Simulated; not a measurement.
AgCl (Fm-3m), PBEsol, rigid bands: N_c = 3.48e18 cm⁻³ at 300 K and an electron conductivity mass of 0.260 mₑ.

Task: For 1e16 electrons per cm³ at 300 K, place the Fermi level, estimate the Seebeck coefficient of a parabolic band with constant τ, and give mobility and conductivity for τ = 20 fs.

Result: The level lies k_BT ln(N_c/n) = 0.151 eV below the conduction-band minimum. S ≈ −(k_B/e)[ln(N_c/n) + 5/2] = -720 μV/K, against -714 μV/K from the full bands (mean over directions). μ = eτ/m = 135 cm²/(V·s) and σ = neμ = 0.217 S/cm. τ is assumed, not computed.

Band transport and this doping are assumed; polarons and phonon drag are left out. Spin-orbit coupling is left out.
